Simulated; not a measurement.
Consider MgO in the rock salt structure (space group Fm-3m, No. 225; a = 4.214 Å).

The other end (x = 1) is CaO in the rock salt structure (space group Fm-3m, No. 225): 13.54 Å³/atom, gap 3.54 eV.

The values are results of PBEsol (PAW; 420 eV plane waves; scalar-relativistic without spin-orbit coupling), not measurements.

Ca replaces a fraction x of Mg; each row is one arrangement (x, atoms in the cell, starting space group or random), fully relaxed.

One change was made to it. Results:

```json
[
 {"quantity": "valence-band top at Γ (three highest levels, from the VBM)", "base": "0.00, 0.00, 0.00 eV", "after": "0.00, -0.03, -0.08 eV"},
 {"quantity": "gap character (in this cell's own zone, which can be folded)", "base": "direct at Γ", "after": "indirect, Γ → X"},
 {"quantity": "mixing energy", "base": "–", "after": "+80 meV/atom"},
 {"quantity": "mean first-shell distances", "base": "–", "after": "Mg–O 2.239 Å (end compound 2.107 Å), Ca–O 2.338 Å (end compound 2.384 Å)"}
]
```

**Question.** Which change produced these results?
(A) x(Ca) = 0.25, 8 atoms, R-3m
(B) x(Ca) = 0.667, 6 atoms, Immm
(C) x(Ca) = 0.5, 8 atoms, I4_1/amd

**Answer.** B, x(Ca) = 0.667, 6 atoms, Immm. For comparison, the mixing energy in the other runs: x(Ca) = 0.5, 8 atoms, I4_1/amd gives +95 meV/atom; x(Ca) = 0.25, 8 atoms, R-3m gives +62 meV/atom.

Each cell is one ordered arrangement of few atoms, which overstates ordering effects compared with a random alloy. Stability against distortions was not tested. k-point labels follow each cell's own Brillouin zone.
